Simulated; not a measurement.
**LiF, response to strain**

The reference is LiF in the rock salt structure (space group Fm-3m, No. 225).

```yaml
crystal:
  lattice:
    - [0.00000, 2.03393, 2.03393]
    - [2.03393, 0.00000, 2.03393]
    - [2.03393, 2.03393, 0.00000]
  atoms:
    - { symbol: F, position: [0.00000, 0.00000, 0.00000] }
    - { symbol: Li, position: [0.50000, 0.50000, 0.50000] }
```

Cartesian axes are those of the cell as printed.

Strains are applied to the cell and any free atomic positions relax; under biaxial strain the out-of-plane vector relaxes too.

Method: PBE (PAW, without spin-orbit coupling).

Candidates:
(a) biaxial strain +0.40 %, plane normal [001], relaxed out of plane
(b) biaxial strain −2.81 %, plane normal [110], relaxed out of plane
(c) isotropic strain +1.34 %

Notes on the quantities. energy relative to the base: free energy F.

Question: Order them by energy relative to the base, lowest first.

Answer: (a) biaxial strain +0.40 %, plane normal [001], relaxed out of plane (+0.1 meV/atom), (c) isotropic strain +1.34 % (+2.7 meV/atom), (b) biaxial strain −2.81 %, plane normal [110], relaxed out of plane (+6.8 meV/atom)

Whether these cells are dynamically stable was not tested.
